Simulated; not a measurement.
# Quick settings and what they miss: Ge (P-1, 2 atoms in the cell)

Self-consistent single point.

```yaml
crystal:
  lattice:
    - [0.00000, 2.83743, 2.83743]
    - [2.83743, 0.00000, 2.83743]
    - [2.83743, 2.83743, 0.00000]
  atoms:
    - { symbol: Ge, position: [0.50338, 0.50284, 0.49837] }
    - { symbol: Ge, position: [0.74662, 0.74716, 0.75163] }
```

Computed with PBE, PAW files (plane waves).

Base settings: basis.ecutwfc = 30.9 Ry; kpoints.mp_grid.grid = 10 10 10; hamiltonian.xc = pbe; hamiltonian.pseudopotentials = {kind: paw} (the program's default PAW files); scf.occupations.method = cold; scf.occupations.width = 0.02 Ry.

Tight run (finer mesh or higher cutoff; not a proven limit): basis.ecutwfc: 30.9 Ry → 43.4 Ry; kpoints.mp_grid.grid: 10 10 10 → 14 14 14; scf.convergence.dr2_threshold: default (1e-07 eV) → 1e-09 eV. It gave pressure 3.04 GPa; largest force (vector length) 0.417 eV/Å.

Quick runs, as changes from the base:
- A: the base itself
- B: basis.ecutwfc: 30.9 Ry → 18.4 Ry; kpoints.mp_grid.grid: 10 10 10 → 6 6 6; scf.occupations.method: cold → fermi_dirac; scf.occupations.width: 0.02 Ry → 0.0367 Ry
- C: basis.ecutwfc: 30.9 Ry → 21.7 Ry; kpoints.mp_grid.grid: 10 10 10 → 8 8 8
- D: basis.ecutwfc: 30.9 Ry → 15.4 Ry; kpoints.mp_grid.grid: 10 10 10 → 4 4 4; scf.occupations.method: cold → fermi_dirac
- E: basis.ecutwfc: 30.9 Ry → 15.4 Ry; kpoints.mp_grid.grid: 10 10 10 → 8 8 8; hamiltonian.xc: pbe → lda; scf.occupations.width: 0.02 Ry → 0.0147 Ry; kpoints.mp_grid.shift: default → 0.5 0.5 0.5 [LDA (PW92)]
- F: basis.ecutwfc: 30.9 Ry → 21.7 Ry; kpoints.mp_grid.grid: 10 10 10 → 4 4 4; scf.occupations.method: cold → fermi_dirac; scf.occupations.width: 0.02 Ry → 0.0367 Ry

Energies are extrapolated to zero smearing width, which holds to low order in the width alone.

Dashes: energy of E, another energy zero.

† marks runs with another functional, U, potentials or spin treatment: their distance from the tight run is not a convergence error alone.

The count of work is k-points × plane waves × bands × iterations; it is no time. 

Pressures in the table are the program's without its Pulay estimate, at a fixed set of plane waves; the tight run's value above holds the estimate.

The starting cell comes from a database of computed structures (which also holds hypothetical and non-ambient phases and stackings), without a prior relaxation at this level. Its atoms were displaced at random from the sites of space group no. 227. In the base run, with a pressure of about 3 GPa the cell is away from its equilibrium volume at this level.

| run | energy less tight (meV/atom) | pressure less tight (GPa) | largest miss in a force vector (eV/Å) | count of work / tight |
|---|---|---|---|---|
| A | 2.3 | -0.03 | 0.009 | 0.20 |
| B | 582.6 | -25.83 | 0.022 | 0.023 |
| C | 73.3 | -4.36 | 0.012 | 0.061 |
| D | 2973.7 | -100.23 | 0.094 | 0.0056 |
| E† | – | -104.25 | 0.045 | 0.038 |
| F | 218.0 | -2.17 | 0.073 | 0.0094 |

Among the runs at the tight run's level, the energy misses run from 2.3 to 2973.7 meV/atom.

Keys are those of the program.
